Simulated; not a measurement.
Ge, thickness series

Start from Ge in the diamond structure (space group Fd-3m, No. 227).

```yaml
crystal:
  lattice:
    - [0.00000, 2.83808, 2.83808]
    - [2.83808, 0.00000, 2.83808]
    - [2.83808, 2.83808, 0.00000]
  atoms:
    - { symbol: Ge, position: [0.50000, 0.50000, 0.50000] }
    - { symbol: Ge, position: [0.75000, 0.75000, 0.75000] }
```

Cartesian axes are those of the cell as printed.

Free-standing slabs (2 atom(s) a layer) normal to [110] with 15 Å of vacuum; in-plane cell held at bulk.

Level of theory: Kohn–Sham DFT with the PBEsol functional, run with PAW and 420 eV plane waves, no spin-orbit coupling.

Notes on the quantities. excess energy per area of both faces: slab less bulk energy over the cell's area: twice a surface energy; uncertain by up to 0.10 J/m²; layer's space group: with vacuum.

```json
[
 {"variant": "base", "thickness between the outermost nuclei": "–", "excess energy per area of both faces": "–", "layer's space group": "–", "shortest interatomic distance": "2.458 Å"},
 {"variant": "1 layer", "thickness between the outermost nuclei": "–", "excess energy per area of both faces": "–", "layer's space group": "Pmma (No. 51)", "shortest interatomic distance": "2.359 Å"},
 {"variant": "2 layers", "thickness between the outermost nuclei": "1.90 Å", "excess energy per area of both faces": "2.04 J/m²", "layer's space group": "Pmna (No. 53)", "shortest interatomic distance": "2.393 Å"},
 {"variant": "3 layers", "thickness between the outermost nuclei": "3.93 Å", "excess energy per area of both faces": "2.40 J/m²", "layer's space group": "Pmma (No. 51)", "shortest interatomic distance": "2.419 Å"},
 {"variant": "4 layers", "thickness between the outermost nuclei": "6.05 Å", "excess energy per area of both faces": "2.61 J/m²", "layer's space group": "Pmna (No. 53)", "shortest interatomic distance": "2.441 Å"},
 {"variant": "5 layers", "thickness between the outermost nuclei": "8.03 Å", "excess energy per area of both faces": "2.7 J/m²", "layer's space group": "Pmma (No. 51)", "shortest interatomic distance": "2.429 Å"},
 {"variant": "6 layers", "thickness between the outermost nuclei": "10.12 Å", "excess energy per area of both faces": "2.8 J/m²", "layer's space group": "Pmna (No. 53)", "shortest interatomic distance": "2.439 Å"},
 {"variant": "7 layers", "thickness between the outermost nuclei": "12.11 Å", "excess energy per area of both faces": "2.8 J/m²", "layer's space group": "Pmma (No. 51)", "shortest interatomic distance": "2.430 Å"}
]
```

The excess energy carries the mismatch between the slab's and the bulk's meshes. Stability against distortions was not tested.
